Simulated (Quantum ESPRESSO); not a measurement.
A self-consistent single point of CdS (Imm2, 2 atoms in the cell) with Quantum ESPRESSO.

Method of the run: PBE, SSSP 1.1.2 efficiency (PBE) pseudopotentials (plane waves; Quantum ESPRESSO 7.5).

The change in words: 1 x 1 x 1 supercell, one S atom moved by 0.02 angstrom along z. Reference geometry:
```
CELL_PARAMETERS angstrom
      0.00000     2.89545     2.89545
      2.89545     0.00000     2.89545
      2.89545     2.89545     0.00000
ATOMIC_POSITIONS crystal
  Cd 0.00000 0.00000 0.00000
  S  0.25000 0.25000 0.25000
```

Reference input (self-consistent single point, DFT, PBE, plane waves, SSSP 1.1.2 efficiency (PBE) pseudopotentials): ecutwfc = 45 Ry; ecutrho = 360 Ry; occupations = smearing; smearing = fd; degauss = 0.00147 Ry; potentials = {Cd: Cd.pbe-dn-rrkjus_psl.0.3.1.UPF, S: s_pbe_v1.4.uspp.F.UPF}; K_POINTS = automatic 7 7 7 0 0 0; conv_thr = 1e-09 Ry. This run's input differs from it in these lines:

```diff
@@ -27,3 +27,3 @@
 Cd    0.00000000    0.00000000    0.00000000
-S     0.25000000    0.25000000    0.25000000
+S     0.25345400    0.25345400    0.24654600
 K_POINTS {automatic}
```

Output (repeated stretches shortened):

```
     Self-consistent Calculation

     iteration #  1     ecut=    45.00 Ry     beta= 0.70

     Threshold (ethr) on eigenvalues was too large:
     Diagonalizing with lowered threshold

     total energy              =    -146.40636141 Ry
     estimated scf accuracy    <       0.08265901 Ry

     iteration #  2     ecut=    45.00 Ry     beta= 0.70

     total energy              =    -146.42878693 Ry
     estimated scf accuracy    <       0.01638382 Ry

     iteration #  3     ecut=    45.00 Ry     beta= 0.70

     total energy              =    -146.43167302 Ry
     estimated scf accuracy    <       0.00036008 Ry

   [... 4 blocks of this kind left out ...]

     iteration #  8     ecut=    45.00 Ry     beta= 0.70

     total energy              =    -146.43181597 Ry
     estimated scf accuracy    <          1.6E-09 Ry

     iteration #  9     ecut=    45.00 Ry     beta= 0.70
     End of self-consistent calculation

     the Fermi energy is     6.4438 ev

!    total energy              =    -146.43181597 Ry
     estimated scf accuracy    <          2.2E-10 Ry
     smearing contrib. (-TS)   =      -0.00000000 Ry
     internal energy E=F+TS    =    -146.43181597 Ry

     convergence has been achieved in   9 iterations

     Forces acting on atoms (cartesian axes, Ry/au):

     atom    1 type  1   force =     0.00000000    0.00000000    0.00435559
     atom    2 type  2   force =     0.00000000    0.00000000   -0.00435559

     Total force =     0.006160     Total SCF correction =     0.000001

          total   stress  (Ry/bohr**3)                   (kbar)     P=       37.30
   0.00025393  -0.00003597   0.00000000           37.35       -5.29        0.00
  -0.00003597   0.00025393   0.00000000           -5.29       37.35        0.00
   0.00000000   0.00000000   0.00025291            0.00        0.00       37.20

   JOB DONE.
```

The run converged in 9 iterations. Against the reference run the free energy is nearly the same (within 1 meV/atom), the pressure moves little (3.71 to 3.73 GPa), the largest force goes from 0.000 to 0.112 eV/Å and the gap on the mesh moves little (1.164 to 1.160 eV).

The starting cell has typed, rounded lattice constants, without a prior relaxation at this level. Its lattice was rescaled by up to half a per cent. For this run, on top of that: 1 x 1 x 1 supercell, one S atom moved by 0.02 angstrom along z. With a pressure of about 4 GPa the cell is away from its equilibrium volume at this level.

Cost on one core of a shared machine: roughly 60 s.
